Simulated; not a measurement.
OH on the 1x1 (10-10) surface of wurtzite ZnO (cut with top plane O + Zn), one in a 2x1 cell, energies for each (34.7 Å²). Energies are against H2O(g) − ½ H2(g), without zero-point or thermal terms; each row is named by its start (#2, #3: further inequivalent places of a kind).

Computed with PBE (plane waves to 420 eV, PAW).

Model: 34-atom slab, 9.4 Å thick at the start under the adsorbate (thin: gaps and levels are the slab's own), 3x4x1 mesh, Fermi-Dirac 0.01 eV, dipole correction, 16 atoms held, the rest relaxed; each run with such symmetry as its start has; spin-polarised, no spin-orbit, no U, no dispersion correction.

A negative adsorption energy means that the adsorbate is more stable on the surface than in its reference. Heights count from the host atoms within 0.3 Å of the top one. Moments of ungapped slabs depend on the mesh.

```
starting site                 E_ads (eV)  height (Å)  nearest host atom (Å)  bonded to  change of the vacuum step (eV)  lateral drift (Å)  moment (μB)
----------------------------  ----------  ----------  ---------------------  ---------  ------------------------------  -----------------  -----------
top O                               1.60        1.58                Zn 1.88         Zn                            0.73                2.1          0.8
top Zn                              1.38        1.47                Zn 2.04       2 Zn                            0.21                1.7          0.7
top Zn #2                           1.60        1.59                Zn 1.88         Zn                            0.76                1.9          0.8
over O at depth 0.9 Å               1.38        1.47                Zn 2.04       2 Zn                            0.19                0.4          0.7
hollow O-O-Zn-Zn-Zn                 1.38        1.47                Zn 2.04       2 Zn                            0.20                1.1          0.7
hollow beside O                     1.38        1.47                Zn 2.04       2 Zn                            0.20                1.8          0.7
bridge Zn-Zn (span 3.3 Å)           1.38        1.47                Zn 2.04       2 Zn                            0.17                0.4          0.7
bridge Zn-Zn (span 3.3 Å) #2        1.60        1.60                Zn 1.88         Zn                            0.71                0.5          0.8
```
